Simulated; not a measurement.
# CdS: response to strain

Start from CdS in the zinc blende structure (space group F-43m, No. 216; a = 5.824 Å). Axes: x, y, z lie along the cube axes.

Strains are applied to the cell and any free atomic positions relax; under biaxial strain the out-of-plane vector relaxes too; under stress the whole cell relaxes.

Method: PBEsol/PAW, spin-orbit coupling left out.

Notes on the quantities. pressure: mean of the normal stresses, compression positive; energy relative to the base: free energy F.

| case | space group | pressure | energy relative to the base |
|---|---|---|---|
| base | F-43m (No. 216) | 0.00 GPa | 0 meV/atom |
| biaxial strain −2.75 %, plane normal [110], relaxed out of plane | Imm2 (No. 44) | 1.59 GPa | +10 meV/atom |
| biaxial strain −2.47 %, plane normal [110], relaxed out of plane | Imm2 (No. 44) | 1.43 GPa | +8.3 meV/atom |
| isotropic strain +0.87 % | F-43m (No. 216) | -1.50 GPa | +3.1 meV/atom |
| isotropic strain +1.32 % | F-43m (No. 216) | -2.21 GPa | +7.1 meV/atom |
| isotropic strain +5.91 % | F-43m (No. 216) | -7.11 GPa | +121 meV/atom |
| uniaxial strain ε_yy = +2.57 % | I-4m2 (No. 119) | -1.49 GPa | +3.7 meV/atom |
| uniaxial strain ε_zz = −1.83 % | I-4m2 (No. 119) | 1.17 GPa | +1.9 meV/atom |
| uniaxial stress, 8 GPa tension along x | I-4m2 (No. 119) | – | +87 meV/atom |
| uniaxial stress, 2 GPa tension along z | I-4m2 (No. 119) | – | +8.4 meV/atom |

Beyond what the load breaks, stability against distortions was not tested. Under 8 GPa tension along x the cell stretches far along x and narrows across it, but it remains a distorted zinc blende structure in which each atom keeps its four neighbours.
